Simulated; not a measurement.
Starting structure for H2O on monolayer 1H WS2, one in a 3x3 cell, started at the site 'over W at depth 1.6 Å'.

Host crystal: monolayer 1H WS2, with a band gap (PBE, scalar-relativistic without spin-orbit coupling).

```
CELL_PARAMETERS angstrom
      9.56220     0.00000     0.00000
     -4.78110     8.28111     0.00000
      0.00000     0.00000    22.50000
ATOMIC_POSITIONS crystal
  W  0.11111 0.22222 0.50000
  W  0.11111 0.55556 0.50000
  W  0.11111 0.88889 0.50000
  W  0.44444 0.22222 0.50000
  W  0.44444 0.55556 0.50000
  W  0.44444 0.88889 0.50000
  W  0.77778 0.22222 0.50000
  W  0.77778 0.55556 0.50000
  W  0.77778 0.88889 0.50000
  S  0.22222 0.11111 0.56983
  S  0.22222 0.44444 0.56983
  S  0.22222 0.77778 0.56983
  S  0.55556 0.11111 0.56983
  S  0.55556 0.44444 0.56983
  S  0.55556 0.77778 0.56983
  S  0.88889 0.11111 0.56983
  S  0.88889 0.44444 0.56983
  S  0.88889 0.77778 0.56983
  S  0.22222 0.11111 0.43017
  S  0.22222 0.44444 0.43017
  S  0.22222 0.77778 0.43017
  S  0.55556 0.11111 0.43017
  S  0.55556 0.44444 0.43017
  S  0.55556 0.77778 0.43017
  S  0.88889 0.11111 0.43017
  S  0.88889 0.44444 0.43017
  S  0.88889 0.77778 0.43017
  O  0.11111 0.22222 0.62583
  H  0.22035 0.31521 0.63250
  H  0.12737 0.12924 0.63250
```

Computed with PBE with D3(BJ) dispersion (plane waves to 420 eV, PAW).

Model: 30-atom slab, 2x2x1 mesh, Fermi-Dirac 0.01 eV, dipole correction, 1 atoms held, the rest relaxed; no symmetry held; no spin, no spin-orbit, no U. Held atoms (counted from 1): 5.

Problem. Which atoms move most when this structure relaxes, how far, and what energy is gained?

Solution. the energy falls by 3.92 eV. At the end no host atom lies within bonding distance. In D3-corrected PBE it is, or lies within 0.03 eV of, the lowest of the starts that converged. Moves over a fifth of the largest (Å, atoms counted from 1):

```
atom     Δx    Δy    Δz
----  -----  ----  ----
O28    0.04  0.00  1.71
H29   -0.55  0.11  1.14
H30    0.20  0.32  1.15
```

Path of the relaxation:

```
step  E − E_final (eV)  largest force component (eV/Å)
----  ----------------  ------------------------------
1                3.921                           6.538
3                1.445                           2.354
5                0.595                           1.240
7                0.144                           0.390
8                0.051                           0.189
10               0.004                           0.160
12               0.001                           0.144
14               0.000                           0.002
```
